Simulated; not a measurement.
Start of a relaxation of (Ga,In)(As,P) alloy cell GaIn7AsP7 (zinc blende start), prepared with a machine-learned potential:

```
CELL_PARAMETERS angstrom
      0.00000     5.92689     5.92689
      5.92689     0.00000     5.92689
      5.92568     5.92568     0.00120
ATOMIC_POSITIONS crystal
  In 0.00392 0.00392 0.99701
  Ga 0.00044 0.00044 0.49869
  In 0.00392 0.49516 0.99701
  In 0.01474 0.49257 0.50013
  In 0.49516 0.00392 0.99701
  In 0.49257 0.01474 0.50013
  In 0.49628 0.49628 0.01117
  In 0.49257 0.49257 0.50013
  P  0.11869 0.11869 0.14394
  P  0.11678 0.11678 0.61942
  P  0.12246 0.62667 0.12420
  P  0.11678 0.64701 0.61942
  P  0.62667 0.12246 0.12420
  P  0.64701 0.11678 0.61942
  P  0.62667 0.62667 0.12420
  As 0.62536 0.62536 0.62392
```

Computed with PBE (plane waves to 420 eV, PAW). Scalar-relativistic, without spin–orbit coupling. Its k-point mesh 4×4×4, Fermi–Dirac width 0.01 eV.

Held fixed: nothing of the cell; free forces relaxed under 0.03 eV/Å.

### Question
What does it relax into, and how much energy is released?

### Answer
The energy falls by 0.122 eV, and the end has space group R3m, which the start had and the run cannot lower.

```
CELL_PARAMETERS angstrom
      0.00000     5.93184     5.93184
      5.93184     0.00000     5.93184
      5.93120     5.93120     0.00064
ATOMIC_POSITIONS crystal
  In 0.00045 0.00045 0.99969
  Ga 0.00019 0.00019 0.49944
  In 0.00045 0.49941 0.99969
  In 0.00670 0.49760 0.49810
  In 0.49941 0.00045 0.99969
  In 0.49760 0.00670 0.49810
  In 0.49748 0.49748 0.00755
  In 0.49760 0.49760 0.49810
  P  0.11990 0.11990 0.14031
  P  0.11960 0.11960 0.61976
  P  0.12458 0.62535 0.12472
  P  0.11960 0.64104 0.61976
  P  0.62535 0.12458 0.12472
  P  0.64104 0.11960 0.61976
  P  0.62535 0.62535 0.12472
  As 0.62471 0.62471 0.62588
```
